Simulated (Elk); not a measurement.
Worked example: a self-consistent single point that diverges, for zinc-blende GaN with one atom displaced (R3m, 2 atoms in the cell) in Elk.

Computed with PBE, all-electron FP-LAPW, Elk's shipped species files, default APW+lo basis run with Elk.

The change in words: lattice scaled by 0.98; rgkmax: 7 → 9.26. Reference geometry:
```xyz
2
Lattice="0.0000 2.2487 2.2487 2.2487 0.0000 2.2487 2.2487 2.2487 0.0000" Properties=species:S:1:pos:R:3 pbc="T T T"
Ga     0.0289     0.0289     0.0289
N      1.1243     1.1243     1.1243
```

Reference input (self-consistent single point, DFT, PBE, all-electron FP-LAPW, Elk's shipped species files, default APW+lo basis): xctype = 20; rgkmax = 7; stype = 3; swidth = 0.000734986 Ha; ngridk = 4 4 4; rmtscf = 0.8. This run's input differs from it in these lines:

```diff
@@ -7,3 +7,3 @@
 rgkmax
-  7.0
+  9.26
 
@@ -19,3 +19,3 @@
 scale
-  6.009597489
+  5.889405539
```

The program printed (abridged):

```
│ Self-consistent loop started │
│ Loop number : 1 │
 total energy                :     -2000.53532194
│ Loop number : 2 │
 total energy                :     -2000.58520984
RMS change in Kohn-Sham potential (target) :    1.710388605     (  0.1000000000E-05)
Absolute change in total energy (target)   :   0.4988789957E-01 (  0.1000000000E-03)
│ Loop number : 3 │
 total energy                :     -2000.45396346
RMS change in Kohn-Sham potential (target) :    1.676786090     (  0.1000000000E-05)
Absolute change in total energy (target)   :   0.1187744021     (  0.1000000000E-03)
│ Loop number : 4 │
   [... lines left out ...]
Absolute change in total energy (target)   :    77.75674973     (  0.1000000000E-03)
│ Loop number : 198 │
 total energy                :     -2223.00610935
RMS change in Kohn-Sham potential (target) :    30.44377330     (  0.1000000000E-05)
Absolute change in total energy (target)   :    1207.962403     (  0.1000000000E-03)
│ Loop number : 199 │
 total energy                :     -1947.48211616
RMS change in Kohn-Sham potential (target) :    6.339256483     (  0.1000000000E-05)
Absolute change in total energy (target)   :    577.5145940     (  0.1000000000E-03)
│ Loop number : 200 │
Reached self-consistent loops maximum

Energies :
 Fermi                       :      20.0565362182
 total energy                :     -2341.95125292

Density of states at Fermi energy :   0.9545796538E-05
 (states/Hartree/unit cell)

Estimated indirect band gap :   0.2609302247E-01
 from k-point      3 to k-point     15
Estimated direct band gap   :   0.7612792222E-01
 at k-point     13

Charges :
 core                        :    20.00000000
 valence                     :    18.00000000
 interstitial                :    9.720696516
 muffin-tins (core leakage)
  species :    1 (Ga)
   atom    1                 :    23.85670379     (  0.1673143723E-03)
  species :    2 (N)
   atom    1                 :    4.422599698     (  0.1513352757E-04)
 total in muffin-tins        :    28.27930348
 total calculated charge     :    38.13475082
 total charge                :    38.00000000
 error                       :   0.1347508235

│ Self-consistent loop stopped │
```

The run ended unconverged after 200 iterations. 

The starting cell has typed, rounded lattice constants, without a prior relaxation at this level. Its lattice was rescaled by up to half a per cent. One atom was moved a little off its site on purpose. For this run, on top of that: lattice scaled by 0.98. Values depend on the basis (sphere radii, cutoffs, local orbitals), which need not be converged. The self-consistent loop diverged: in the last loops the total energy still jumps by hundreds of hartree. The integrated charge misses the electron count in this diverged state, which doesn't show that the basis is too small.

The printed energies, Fermi level, band gaps and charges are those of a diverged loop and say nothing about GaN.

Cost on one core of a shared machine: roughly 7 min.
